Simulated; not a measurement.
Start of a relaxation of zinc blende CuI, (110) cell, strained to HgSe (held in plane at the lattice of HgSe):

```xyz
4
Lattice="4.4279 0.0000 0.0000 0.0000 6.2572 0.0000 0.0000 0.0000 4.1882" Properties=species:S:1:pos:R:3 pbc="T T T"
Cu     0.0000     0.0000     0.0000
I      2.2140     1.5643     0.0000
Cu     2.2140     3.1286     2.0941
I      0.0000     4.6929     2.0941
```

Computed with PBE (plane waves to 420 eV, PAW). Spin–orbit coupling is left out. Its k-point mesh 7×5×7, Fermi–Dirac width 0.01 eV.

Held fixed: cell quantities a, b, angles; free forces relaxed under 0.01 eV/Å.

Problem. What does it relax into, and how much energy is released?

Solution. The energy falls by 0.009 eV, and the end has space group Imm2, which the start had and the run cannot lower.

```xyz
4
Lattice="4.4279 0.0000 0.0000 0.0000 6.2572 0.0000 0.0000 0.0000 4.2018" Properties=species:S:1:pos:R:3 pbc="T T T"
Cu     0.0000     0.0299     0.0000
I      2.2139     1.5344     0.0000
Cu     2.2139     3.1585     2.1009
I      0.0000     4.6630     2.1009
```
